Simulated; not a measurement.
Start from BN in the zinc blende structure (space group F-43m, No. 216; a = 3.624 Å). Axes: x, y, z lie along the cube axes.

The values are results of PBE, without spin-orbit coupling, earlier PAW set, not measurements.

A first run, uniaxial strain ε_xx = −0.67 %, gives secant values C11 ≈ 780 GPa and C12 ≈ 170 GPa from its stress. A second run applies isotropic strain −1.26 %.

Problem. What does linear elasticity predict for the bulk modulus −ΔP/(ΔV/V₀) in the second run, and what does the run give?

Solution. Linear elasticity: (C11 + 2 C12)/3 = 370 GPa. The run gives 410 GPa; any difference comes from nonlinear terms at these strains and numerical noise.

Stability against distortions was not tested.
